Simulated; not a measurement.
Take ZrN in the rock salt structure (space group Fm-3m, No. 225; a = 4.596 Å; relaxed with 0.1 eV smearing) as the base. Axes: x, y, z lie along the cube axes.

Calculations: PBE, without spin-orbit coupling, earlier PAW set.

It is then changed as follows: the cell is stretched by 5.96 % along z with no lateral relaxation; the atoms relax in the strained cell.

Predict the stress tensor and what it implies for the stiffness.

Stress of the strained cell less that of the base (GPa, compression positive):
```
   -5.7     0.0     0.0
    0.0    -5.7     0.0
    0.0     0.0   -22.1
```

Then −Δσ_ii/ε with ε = 0.0596 gives secant stiffness values (nonlinear terms included at this strain): C33 ≈ 370 GPa, C13 ≈ 95 GPa and C23 ≈ 95 GPa.

As a check, the harmonic strain energy −½ V₀ Δσ:ε is 50 meV/atom; the computed energy rise is 56 meV/atom.

Whether these cells are dynamically stable was not tested. The final runs are not spin-polarised.
